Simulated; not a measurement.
CaTiO3 (Pnma, No. 62), treated with r²SCAN (PAW).

Run with plane-wave cutoff 560 eV, 6×6×6 k mesh, Fermi–Dirac smearing 0.01 eV, no spin polarisation, scalar-relativistic PAW data made under PBE.

Response to compression and expansion:

Shape and atoms are relaxed at each volume.

```csv
V (Å³/atom),P (GPa),direct gap at Γ (eV)
10.695,8.48,2.903
10.918,4.02,2.864
11.141,-0.01,2.826
11.364,-3.63,2.787
11.586,-6.89,2.749
```

A straight line through the gaps at Γ against ln V gives a volume deformation potential dE_g(Γ)/d ln V of -1.9 eV: the gap at Γ widens under compression.

Note: the relaxation could not lower the start's symmetry, so the cell can be a saddle point above a distorted one; the bulk modulus comes from volumes at which shape and atoms were relaxed.

The program is a code for electronic structure.
